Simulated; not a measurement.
GaP (R3m), r2SCAN with spin-orbit coupling, rigid bands: Condition of this run: uniaxial stress along [111] of -9.8 GPa (compression positive) (the target of the relaxation). band gap 1.41 eV, N_c = 2.69e19 cm⁻³ and N_v = 1.08e19 cm⁻³ at 300 K, conductivity masses of 0.260 mₑ (electrons) and 0.430 mₑ (holes). Take k_BT = 0.02585 eV.

A film of it is 5 nm thick. Estimate the confinement energies in an infinite well.

ħ²π²/(2m t²) = 0.376 eV·nm²/(m/mₑ × t²) gives 57.9 meV for electrons and 35.0 meV for holes, so the gap would widen to about 1.50 eV. Finite barriers and nonparabolic bands lower this, and with several valleys or bands the heaviest mass along the normal sets the lowest level, not this average.

What thermal injection velocity √(2k_BT/πm) limits a ballistic channel?

1.06e7 cm/s for electrons and 8.20e6 cm/s for holes, a ratio of √(m_h/m_e) = 1.29, for dilute carriers.

What built-in voltage has an abrupt junction with N_A = 1e16 and N_D = 1e17 cm⁻³, all dopants ionised?

V_bi = E_g/e − (k_BT/e) ln(N_c N_v/(N_A N_D)) = 1.41 − 0.02585 × 12.58 = 1.08 V. It follows the computed gap one for one.

Rigid, parabolic bands with the computed gap; masses take one relaxation time for all states. Geometry: cell and atoms relaxed with PBEsol.
